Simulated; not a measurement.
A structure of (SrS)6/(NaBr)6 rock salt (001) superlattice on SrS off equilibrium:

```
CELL_PARAMETERS angstrom
      4.28289     0.00000     0.00000
      0.00000     4.28289     0.00000
      0.00000     0.00000    36.23949
ATOMIC_POSITIONS crystal
  Sr 0.00000 0.00000 0.00000
  S  0.50000 0.50000 0.00000
  Sr 0.50000 0.50000 0.08357
  S  0.00000 0.00000 0.08357
  Sr 0.00000 0.00000 0.16714
  S  0.50000 0.50000 0.16714
  Sr 0.50000 0.50000 0.25070
  S  0.00000 0.00000 0.25070
  Sr 0.00000 0.00000 0.33427
  S  0.50000 0.50000 0.33427
  Sr 0.50000 0.50000 0.41784
  S  0.00000 0.00000 0.41784
  Na 0.00000 0.00000 0.50117
  Br 0.50000 0.50000 0.50117
  Na 0.50000 0.50000 0.58427
  Br 0.00000 0.00000 0.58427
  Na 0.00000 0.00000 0.66737
  Br 0.50000 0.50000 0.66737
  Na 0.50000 0.50000 0.75047
  Br 0.00000 0.00000 0.75047
  Na 0.00000 0.00000 0.83357
  Br 0.50000 0.50000 0.83357
  Na 0.50000 0.50000 0.91667
  Br 0.00000 0.00000 0.91667
```

These are PBE (plane waves to 420 eV, PAW) values and carry that method's errors. Spin–orbit coupling is left out. Its k-point mesh 6×6×1, Fermi–Dirac width 0.01 eV.

Q: What forces act on the atoms (eV/Å, in the order given), and what is the pressure?

A: 
| atom | Fx | Fy | Fz |
|---|---|---|---|
| Sr1 | 0.000 | 0.000 | 0.480 |
| S2 | 0.000 | 0.000 | -0.205 |
| Sr3 | 0.000 | 0.000 | -0.028 |
| S4 | 0.000 | 0.000 | -0.029 |
| Sr5 | 0.000 | 0.000 | 0.000 |
| S6 | 0.000 | 0.000 | 0.003 |
| Sr7 | 0.000 | 0.000 | 0.000 |
| S8 | 0.000 | 0.000 | -0.003 |
| Sr9 | 0.000 | 0.000 | 0.028 |
| S10 | 0.000 | 0.000 | 0.029 |
| Sr11 | 0.000 | 0.000 | -0.480 |
| S12 | 0.000 | 0.000 | 0.205 |
| Na13 | 0.000 | 0.000 | -0.265 |
| Br14 | 0.000 | 0.000 | 0.472 |
| Na15 | 0.000 | 0.000 | 0.007 |
| Br16 | 0.000 | 0.000 | 0.004 |
| Na17 | 0.000 | 0.000 | 0.000 |
| Br18 | 0.000 | 0.000 | 0.000 |
| Na19 | 0.000 | 0.000 | 0.000 |
| Br20 | 0.000 | 0.000 | 0.000 |
| Na21 | 0.000 | 0.000 | -0.007 |
| Br22 | 0.000 | 0.000 | -0.004 |
| Na23 | 0.000 | 0.000 | 0.265 |
| Br24 | 0.000 | 0.000 | -0.472 |

Pressure: -0.02 GPa.
